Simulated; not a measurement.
YRu3Si2: element substitutions

Base system: YRu₃Si₂ (space group P6/mmm, No. 191; a cell from a computed database, its experimental status unchecked).

```yaml
crystal:
  lattice:
    - [5.49233, 0.00000, 0.00000]
    - [-2.74616, 4.75650, 0.00000]
    - [0.00000, 0.00000, 3.61023]
  atoms:
    - { symbol: Y, position: [0.00000, 0.00000, 0.00000] }
    - { symbol: Si, position: [0.66667, 0.33333, 0.00000] }
    - { symbol: Si, position: [0.33333, 0.66667, 0.00000] }
    - { symbol: Ru, position: [0.50000, 0.50000, 0.50000] }
    - { symbol: Ru, position: [0.00000, 0.50000, 0.50000] }
    - { symbol: Ru, position: [0.50000, 0.00000, 0.50000] }
```

Each row replaces one element on all its sites; cell and atoms are relaxed.

Computed with plane-wave PAW DFT at the PBEsol level (unnamed code 420 eV), scalar-relativistic without spin-orbit coupling.

```
variant  c/a ratio     density
-------  ---------  ----------
base         0.657  7.89 g/cm³
Si → Al      0.723  7.45 g/cm³
Ru → As      0.756  5.24 g/cm³
Si → C       0.528  9.40 g/cm³
```

Whether these cells are dynamically stable was not tested. As relaxed here, YAl2Ru3, YSi2As3 and YRu3C2 are hypothetical phases, not in the database extracts checked. The final runs are not spin-polarised. An odd electron count without spin: YAl2Ru3, YRu3Si2 and YRu3C2. YRu3C2 changed shape or symmetry markedly on relaxing and may have left the parent's structure type. YAl2Ru3 and YSi2As3 have a high density of states at the Fermi level and may be magnetic at this level.
